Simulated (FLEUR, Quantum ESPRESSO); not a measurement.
## One structure in several programs: Er (P6_3/mmc, 2 atoms in the cell)

Self-consistent single point.

```
Er
1.0
    1.77858    -3.08058     0.00000
    1.77858     3.08058     0.00000
    0.00000     0.00000     5.58553
Er
2
Cartesian
  1.77858   1.02686   1.39638
  1.77858  -1.02686   4.18915
```
Moments meant for the start (each program seeds them in its own way; μB, in the order of the atoms Er Er): 3.0 3.0. FLEUR started from 2.0 on each atom instead.

All programs got the same cell, k-point mesh and kind of occupations (in Quantum ESPRESSO's words: occupations = smearing; smearing = fd; degauss = 0.0073499 Ry; nspin = 2; K_POINTS = automatic 7 7 4 0 0 0); potentials, basis and cutoffs are each program's usual ones.

| code | model | size of the net moment (μB/atom) | cutoff |
|---|---|---|---|
| Quantum ESPRESSO | PBE, SSSP 1.1.2 efficiency (PBE) pseudopotentials | 2.28 | 50 Ry |
| FLEUR | PBE, all-electron FLAPW (FLEUR), scalar-relativistic valence | 2.24 | Kmax 3.8 1/bohr |

The spread over the programs that give each value: size of the net moment within 0.04 μB/atom.

The starting cell has typed, rounded lattice constants, without a prior relaxation at this level. Its lattice was rescaled by a random factor within 2.5 % of one. On Quantum ESPRESSO's run: Spin-orbit coupling is off. The magnetic order is the one reached from the typed start; others were not searched systematically. With U or open f shells several self-consistent states can exist. The f electrons are in the valence without U or exact exchange, which can misplace them near the Fermi level. Spin-orbit terms, which matter for f shells, are left out, so the moments are of spin only and lack the large orbital part of erbium's 4f shell.

**Question.** Why do the programs differ, and what cannot be compared?

**Answer.** Differences of this kind can come from the potentials, where these differ, and from what each basis and cutoff leave unconverged. The zero of total energies and Fermi levels follows the potentials and each program's conventions, so they are not compared here. FLEUR treats all electrons, but the usual bases taken here (sphere radii, linearisation, local orbitals, empty states) were not tested for convergence, so the values are no reference for the others. Site moments depend on each program's spheres or projections; the total moment of the cell does not.

Left out of this page: unnamed code (with a known weakness of the program); GPAW and Elk (failed or unconverged).
